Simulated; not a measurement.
**How far PBE and PBEsol part for Tb, Tb → Mg**

The parent structure is Tb in the hcp (Mg type) structure (space group P6_3/mmc, No. 194; a = 3.602 Å, c = 5.781 Å; ferromagnetic).

(Cell as relaxed with PBE.)

Levels (PAW, earlier PAW set): PBE (420 eV, no spin-orbit coupling); PBEsol (420 eV, scalar-relativistic without spin-orbit coupling).

Each level relaxes its own structure.

```tsv
base	PBE	PBEsol
volume per atom	32.48 Å³	29.06 Å³
lattice parameter a	3.602 Å	3.471 Å
largest site moment	5.91 μB	5.91 μB
```

Now apply this change: full substitution Tb → Mg; the structure is relaxed again.

```json
[
 {"quantity": "shortest interatomic distance", "PBE": "3.186 Å", "PBEsol": "3.166 Å"},
 {"quantity": "c/a ratio", "PBE": "1.639", "PBEsol": "1.639"}
]
```

PBE's shortest interatomic distance lies 0.020 Å above PBEsol's (0.6 %); the two agree on the c/a ratio. Neither level is exact; PBEsol is the comparison here, not a measurement.

The magnetic state is the one reached from the starting moments; the real material's order can differ, and small cells can't hold many antiferromagnetic ones. Open 4f shells without U are poorly described, and the f state was not checked. Whether these cells are dynamically stable was not tested.
